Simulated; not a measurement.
Start of a relaxation of SiC-ML on HfS2 (HfS2 octahedral (1T); SiC-ML a predicted or substrate-bound sheet, here free; layers strained to one cell):

```yaml
crystal:
  lattice:
    - [6.26610, 0.00000, 0.00000]
    - [-3.13305, 5.42660, 0.00000]
    - [0.00000, 0.00000, 24.35000]
  atoms:
    - { symbol: S, position: [0.33333, 0.00000, 0.36961] }
    - { symbol: S, position: [0.66667, 0.66667, 0.36961] }
    - { symbol: S, position: [0.00000, 0.33333, 0.36961] }
    - { symbol: Hf, position: [0.00000, 0.00000, 0.42916] }
    - { symbol: Hf, position: [0.33333, 0.66667, 0.42916] }
    - { symbol: Hf, position: [0.66667, 0.33333, 0.42916] }
    - { symbol: S, position: [0.33333, 0.33333, 0.48871] }
    - { symbol: S, position: [0.66667, 0.00000, 0.48871] }
    - { symbol: S, position: [0.00000, 0.66667, 0.48871] }
    - { symbol: Si, position: [0.16667, 0.83333, 0.63039] }
    - { symbol: Si, position: [0.16667, 0.33333, 0.63039] }
    - { symbol: Si, position: [0.66667, 0.83333, 0.63039] }
    - { symbol: Si, position: [0.66667, 0.33333, 0.63039] }
    - { symbol: C, position: [0.00000, 0.00000, 0.63039] }
    - { symbol: C, position: [0.00000, 0.50000, 0.63039] }
    - { symbol: C, position: [0.50000, 0.00000, 0.63039] }
    - { symbol: C, position: [0.50000, 0.50000, 0.63039] }
```

All values below come from PBE+D3(BJ) (plane waves to 420 eV, PAW). Spin–orbit coupling is left out. Its k-point mesh 6×6×1, Fermi–Dirac width 0.01 eV. A dipole correction is on.

Held fixed: the whole cell; free forces relaxed under 0.012 eV/Å.

Question: What does it relax into, and how much energy is released?

Answer: The energy falls by 0.021 eV, and the end has space group P3, which the start had and the run cannot lower; the largest move of an atom within the cell is 0.099 Å (Si10).

```yaml
crystal:
  lattice:
    - [6.26610, 0.00000, 0.00000]
    - [-3.13305, 5.42660, 0.00000]
    - [0.00000, 0.00000, 24.35000]
  atoms:
    - { symbol: S, position: [0.33380, 0.00029, 0.37258] }
    - { symbol: S, position: [0.66649, 0.66620, 0.37258] }
    - { symbol: S, position: [0.99971, 0.33351, 0.37258] }
    - { symbol: Hf, position: [0.00000, 0.00000, 0.43213] }
    - { symbol: Hf, position: [0.33333, 0.66667, 0.43239] }
    - { symbol: Hf, position: [0.66667, 0.33333, 0.43229] }
    - { symbol: S, position: [0.33259, 0.33301, 0.49211] }
    - { symbol: S, position: [0.66699, 0.99958, 0.49211] }
    - { symbol: S, position: [0.00042, 0.66741, 0.49211] }
    - { symbol: Si, position: [0.16589, 0.83288, 0.62634] }
    - { symbol: Si, position: [0.16712, 0.33301, 0.62634] }
    - { symbol: Si, position: [0.66699, 0.83411, 0.62634] }
    - { symbol: Si, position: [0.66667, 0.33333, 0.62697] }
    - { symbol: C, position: [0.00000, 0.00000, 0.62679] }
    - { symbol: C, position: [0.99999, 0.49911, 0.62730] }
    - { symbol: C, position: [0.49912, 0.00001, 0.62730] }
    - { symbol: C, position: [0.50089, 0.50088, 0.62730] }
```
